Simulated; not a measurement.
For SiSe2 (model structure, started from the CdCl2 type, R-3m, No. 166, 3 atoms in the primitive cell; a and c are those of the hexagonal cell), PBEsol (PAW) gives:

equilibrium lattice constant a: 3.463 Å
lattice parameter c: 19.502 Å
formation enthalpy: -0.375 eV/atom

Problem. What does PBE-D3(BJ) (plane waves, PAW) give for the same quantities?

Solution. 
- lattice constant a: 3.471 Å (increases by 0.2 %)
- lattice parameter c: 18.435 Å (falls by 5.5 %)
- formation enthalpy: -0.355 eV/atom (moves by +0.020 eV/atom)

Changes are worked out from the printed values.

Unless a cell is named, each level is at its own relaxed cell (PBEsol 22.51, PBE-D3(BJ) 21.37 Å³/atom).

The program's density-functional and Hartree–Fock values are scalar-relativistic unless marked +SOC, with PAW data made under PBE.

A model structure was made by putting elements into a prototype or built by hand; it is no filed structure, need not be a known phase, and can be a saddle point held by its symmetry.
